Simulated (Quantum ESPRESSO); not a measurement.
# A self-consistent single point of Bi2S (P2_1/c, 12 atoms in the cell) with Quantum ESPRESSO

Level of theory: LDA (PW92), PseudoDojo standard norm-conserving (LDA) pseudopotentials (plane waves; Quantum ESPRESSO 7.5).

Input:

```fortran
&CONTROL
  calculation = 'scf',
  prefix = 'scf',
  outdir = './work',
  pseudo_dir = './',
  tprnfor = .true.,
  tstress = .true.,
/
&SYSTEM
  ibrav = 0,
  nat = 12,
  ntyp = 2,
  ecutwfc = 70,
  occupations = 'smearing',
  smearing = 'mp',
  degauss = 0.0073499,
/
&ELECTRONS
  conv_thr = 1.0d-10,
  mixing_beta = 0.7,
/
ATOMIC_SPECIES
Bi   208.9804  Bi.upf
S     32.0600  S.upf
CELL_PARAMETERS {bohr}
  14.2215118961     0.0000000000     0.0000000000
   0.0000000000    22.4588658679     0.0000000000
  -2.0081514814     0.0000000000     7.6168019275
ATOMIC_POSITIONS {bohr}
Bi    0.0539412030   19.0327658797    0.2835735358
Bi   12.1594192117    3.4260999881    7.3332283917
Bi   13.1634949524    7.8033329458    3.5248274280
Bi   -0.9501345377   14.6555329221    4.0919744995
Bi    3.9167003262   19.7438135731    5.3533168987
Bi    8.2966600885    2.7150522948    2.2634850288
Bi    7.2925843478    8.5143806392    6.0718859926
Bi    4.9207760669   13.9444852287    1.5449159350
S     4.5823036868    8.9759103328    1.3340066896
S     7.6310567279   13.4829555351    6.2827952379
S     8.6351324686   20.2053432667    2.4743942742
S     3.5782279461    2.2535226012    5.1424076533
K_POINTS {automatic}
3 2 5  0 0 0
```

Output (repeated stretches shortened):

```
     Message from routine setup:
     using ibrav=0 with symmetry is DISCOURAGED, use correct ibrav instead
     G-vector sticks info
     --------------------
     sticks:   dense  smooth     PW     G-vecs:    dense   smooth      PW
     Sum        7101    7101   1961               192407   192407   27817

     bravais-lattice index     =            0
     lattice parameter (alat)  =      14.2215  a.u.
     unit-cell volume          =    2432.7991 (a.u.)^3
     number of atoms/cell      =           12
     number of atomic types    =            2
     number of electrons       =       144.00
     number of Kohn-Sham states=           86
     kinetic-energy cutoff     =      70.0000  Ry
     charge density cutoff     =     280.0000  Ry
     scf convergence threshold =      1.0E-10
     mixing beta               =       0.7000
     number of iterations used =            8  plain     mixing
     Exchange-correlation= SLA  PW   NOGX NOGC
                           (   1   4   0   0   0   0   0)

     crystal axes: (cart. coord. in units of alat)
               a(1) = (   1.000000   0.000000   0.000000 )
               a(2) = (   0.000000   1.579218   0.000000 )
               a(3) = (  -0.141205   0.000000   0.535583 )

     reciprocal axes: (cart. coord. in units 2 pi/alat)
               b(1) = (  1.000000 -0.000000  0.263648 )
               b(2) = (  0.000000  0.633225 -0.000000 )
               b(3) = (  0.000000  0.000000  1.867124 )

     ./Bi.upf
     Pseudo is Norm-conserving + core correction, Zval = 15.0
     Using radial grid of 1456 points,  8 beta functions with:

     ./S.upf
     Pseudo is Norm-conserving + core correction, Zval =  6.0
     Using radial grid of 1132 points,  6 beta functions with:

     atomic species   valence    mass     pseudopotential
     Bi               15.00   208.98040     Bi( 1.00)
     S                 6.00    32.06000     S ( 1.00)

      4 Sym. Ops., with inversion, found ( 2 have fractional translation)

   Cartesian axes

     site n.     atom                  positions (alat units)
         1        Bi     tau(   1) = (   0.0037929   1.3383082   0.0199398  )
         2        Bi     tau(   2) = (   0.8550019   0.2409097   0.5156434  )
         3        Bi     tau(   3) = (   0.9256045   0.5486993   0.2478518  )
         4        Bi     tau(   4) = (  -0.0668097   1.0305186   0.2877313  )
         5        Bi     tau(   5) = (   0.2754067   1.3883062   0.3764239  )
         6        Bi     tau(   6) = (   0.5833880   0.1909116   0.1591592  )
         7        Bi     tau(   7) = (   0.5127854   0.5986973   0.4269508  )
         8        Bi     tau(   8) = (   0.3460093   0.9805206   0.1086323  )
         9        S      tau(   9) = (   0.3222093   0.6311502   0.0938020  )
        10        S      tau(  10) = (   0.5365855   0.9480677   0.4417811  )
        11        S      tau(  11) = (   0.6071881   1.4207592   0.1739895  )
        12        S      tau(  12) = (   0.2516067   0.1584587   0.3615936  )

     number of k points=    16  Methfessel-Paxton smearing, width (Ry)=  0.0073
                       cart. coord. in units 2pi/alat
        k(    1) = (   0.0000000   0.0000000   0.0000000), wk =   0.0666667
        k(    2) = (   0.0000000   0.0000000   0.3734248), wk =   0.1333333
        k(    3) = (   0.0000000   0.0000000   0.7468495), wk =   0.1333333
   [... 13 lines left out ...]

     Dense  grid:   192407 G-vectors     FFT dimensions: (  75, 120,  48)

     Initial potential from superposition of free atoms

     starting charge     143.9945, renormalised to     144.0000

     Self-consistent Calculation

     iteration #  1     ecut=    70.00 Ry     beta= 0.70
     Davidson diagonalization with overlap
     ethr =  1.00E-02,  avg # of iterations =  2.0

     Threshold (ethr) on eigenvalues was too large:
     Diagonalizing with lowered threshold

     Davidson diagonalization with overlap
     ethr =  4.00E-04,  avg # of iterations =  3.1

     total energy              =   -1394.97856225 Ry
     estimated scf accuracy    <       0.54561834 Ry

     iteration #  2     ecut=    70.00 Ry     beta= 0.70
     Davidson diagonalization with overlap
     ethr =  3.79E-04,  avg # of iterations =  3.9

     total energy              =   -1394.81989224 Ry
     estimated scf accuracy    <       2.48501891 Ry

     iteration #  3     ecut=    70.00 Ry     beta= 0.70
     Davidson diagonalization with overlap
     ethr =  3.79E-04,  avg # of iterations =  2.6

     total energy              =   -1395.26164304 Ry
     estimated scf accuracy    <       0.06275882 Ry

   [... 8 blocks of this kind left out ...]

     iteration # 12     ecut=    70.00 Ry     beta= 0.70
     Davidson diagonalization with overlap
     ethr =  3.90E-13,  avg # of iterations =  4.3

     total energy              =   -1395.27494097 Ry
     estimated scf accuracy    <          2.7E-10 Ry

     iteration # 13     ecut=    70.00 Ry     beta= 0.70
     Davidson diagonalization with overlap
     ethr =  1.90E-13,  avg # of iterations =  2.0

     End of self-consistent calculation

          k = 0.0000 0.0000 0.0000 ( 24095 PWs)   bands (ev):

   -14.2584 -14.2546 -14.2412 -14.2353 -14.2335 -14.2201 -14.2163 -14.2088
   -14.2031 -14.2014 -14.2012 -14.1997 -14.1995 -14.1992 -14.1945 -14.1934
   -14.1923 -14.1869 -14.1780 -14.1651 -13.9567 -13.9453 -13.8763 -13.8471
   -13.8343 -13.8200 -13.7985 -13.7870 -13.7812 -13.7798 -13.7358 -13.7277
   -13.7266 -13.7251 -13.7139 -13.7075 -13.7008 -13.6910 -13.6327 -13.6202
    -5.3307  -4.9489  -3.9712  -3.4141  -3.1946  -3.0739  -2.1112  -2.0568
    -1.1281  -1.1234  -0.4460  -0.1784   3.5895   4.9927   5.5568   5.5975
     5.6255   5.8493   5.8800   6.3269   6.4514   6.6084   6.7387   6.7434
     6.9343   7.0405   7.2377   7.5008   7.7662   7.8771   7.9138   8.3430
     9.2578   9.5059   9.6039  10.2711  10.2803  10.7744  11.0633  11.1958
    11.2599  12.0199  12.2576  12.3475  12.3768  12.6965

          k = 0.0000 0.0000 0.3734 ( 24022 PWs)   bands (ev):

   -14.2586 -14.2531 -14.2422 -14.2405 -14.2297 -14.2186 -14.2128 -14.2112
   -14.2084 -14.2031 -14.1974 -14.1953 -14.1942 -14.1922 -14.1917 -14.1894
   -14.1881 -14.1878 -14.1808 -14.1718 -13.9444 -13.9306 -13.8550 -13.8393
   -13.8268 -13.8230 -13.7994 -13.7913 -13.7897 -13.7875 -13.7417 -13.7293
   -13.7254 -13.7241 -13.7124 -13.7112 -13.7036 -13.6874 -13.6487 -13.6331
    -5.0747  -4.7347  -3.7308  -3.4179  -3.2168  -2.7927  -2.0383  -1.9256
    -1.1507  -1.0683  -0.7004  -0.3489   3.8242   4.2842   4.5109   4.6665
     5.2502   5.6035   5.7089   5.7931   5.8051   5.8629   6.3476   6.4160
     6.5855   7.4829   7.6962   7.8597   7.9534   8.2471   8.3495   8.7789
     9.1666   9.7331   9.8690   9.9894  10.3476  10.6877  10.7789  10.9749
    10.9853  11.4004  11.5313  11.7485  12.1747  12.3338

   [... 14 blocks of this kind left out ...]

     the Fermi energy is     8.8759 ev

!    total energy              =   -1395.27494097 Ry
     estimated scf accuracy    <          1.9E-11 Ry
     smearing contrib. (-TS)   =      -0.00008745 Ry
     internal energy E=F+TS    =   -1395.27485352 Ry

     The total energy is F=E-TS. E is the sum of the following terms:
     one-electron contribution =    -451.33726607 Ry
     hartree contribution      =     303.35107052 Ry
     xc contribution           =    -363.32793735 Ry
     ewald contribution        =    -883.96072063 Ry

     convergence has been achieved in  13 iterations

     Forces acting on atoms (cartesian axes, Ry/au):

     atom    1 type  1   force =     0.00301756   -0.00565036    0.00028404
     atom    2 type  1   force =    -0.00301756    0.00565036   -0.00028404
     atom    3 type  1   force =    -0.00301756   -0.00565036   -0.00028404
     atom    4 type  1   force =     0.00301756    0.00565036    0.00028404
     atom    5 type  1   force =     0.00075852    0.00356083   -0.00114908
     atom    6 type  1   force =    -0.00075852   -0.00356083    0.00114908
     atom    7 type  1   force =    -0.00075852    0.00356083    0.00114908
     atom    8 type  1   force =     0.00075852   -0.00356083   -0.00114908
     atom    9 type  2   force =     0.00311424    0.00635138    0.00163047
     atom   10 type  2   force =    -0.00311424   -0.00635138   -0.00163047
     atom   11 type  2   force =    -0.00311424    0.00635138   -0.00163047
     atom   12 type  2   force =     0.00311424   -0.00635138    0.00163047

     Total force =     0.020822     Total SCF correction =     0.000028

          total   stress  (Ry/bohr**3)                   (kbar)     P=      -38.96
  -0.00026559   0.00000000   0.00000824          -39.07        0.00        1.21
   0.00000000  -0.00026062   0.00000000            0.00      -38.34        0.00
   0.00000824   0.00000000  -0.00026834            1.21        0.00      -39.47

   JOB DONE.
```

The run converged in 13 iterations.

The starting cell comes from a database of computed structures (which also holds hypothetical and non-ambient phases and stackings), without a prior relaxation at this level. With a pressure of about -4 GPa the cell is away from its equilibrium volume at this level. The run gives no clean gap (levels at the Fermi energy touch, overlap or are partly filled at this smearing), which alone does not show that the compound is a metal.

Cost on one core of a shared machine: roughly 30 min.
